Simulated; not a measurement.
Defect: interstitial Cu in wurtzite BeO, charge state +1. The step: one Cu atom jumps by itself between two equivalent sites; the atom moves 1.48 Å along (0.54, 0.00, 0.00) of the unit cell; the moving atom starts with neighbours Be at 1.96, 2 Be at 2.20, 2 Be at 2.25; O at 1.80, 2 O at 1.99, 2 O at 2.25 Å and ends with Be at 1.96, 2 Be at 2.20, 2 Be at 2.25; O at 1.80, 2 O at 1.99, 2 O at 2.25 Å. DFT values are from the program (plane-wave PAW, 420 eV unless said) in a cell of 72 host sites, spin-restricted, static, with no finite-size correction. The charge state is imposed; whether it is stable for some Fermi level was not computed. Sites that were not tried may lie lower. For the PBE band: the check of the saddle point's order was inconclusive, and it lies on a symmetry element of the cell, where a band can be held.

```tsv
Level	Forward barrier (eV)	Cost of the band or of the saddle's single point
CHGNet universal potential (has no charge state), its own band	0.03	-
PBE, the Γ point alone, band relaxed	0.13	around 5 core-minutes (rough)
PBE, a 2×2×2 k-point mesh shifted by half a step along c, same geometries	0.15	around 30 core-seconds (rough)
r2SCAN at 500 eV, the Γ point alone, same geometries	0.13	around 22 core-seconds (rough)
```

The program is a code for electronic structure.
